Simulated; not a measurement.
A structure of (GaN)2/(InN)4 wurtzite (0001) superlattice on GaN off equilibrium:

```xyz
12
Lattice="3.2181 0.0000 0.0000 -1.6091 2.7870 0.0000 0.0000 0.0000 17.6476" Properties=species:S:1:pos:R:3 pbc="T T T"
Ga     0.0000     1.8580     0.0000
N      0.0000     1.8580     1.9716
Ga     1.6091     0.9290     2.6218
N      1.6091     0.9290     4.5935
In     0.0000     1.8580     5.3625
N      0.0000     1.8580     7.6945
In     1.6091     0.9290     8.4635
N      1.6091     0.9290    10.7954
In     0.0000     1.8580    11.5645
N      0.0000     1.8580    13.8964
In     1.6091     0.9290    14.6654
N      1.6091     0.9290    16.9974
```

Computed with PBE (plane waves to 420 eV, PAW). No spin–orbit coupling. Its k-point mesh 12×12×2, Fermi–Dirac width 0.01 eV.

What forces act on the atoms (eV/Å, in the order given), and what is the pressure?


```csv
atom,Fx,Fy,Fz
Ga1,0.000,0.000,-0.787
N2,0.000,0.000,0.617
Ga3,0.000,0.000,-0.479
N4,0.000,0.000,-1.553
In5,0.000,0.000,2.565
N6,0.000,0.000,-2.440
In7,0.000,0.000,2.397
N8,0.000,0.000,-2.389
In9,0.000,0.000,2.390
N10,0.000,0.000,-2.418
In11,0.000,0.000,2.381
N12,0.000,0.000,-0.284
```

Pressure: 22.10 GPa.
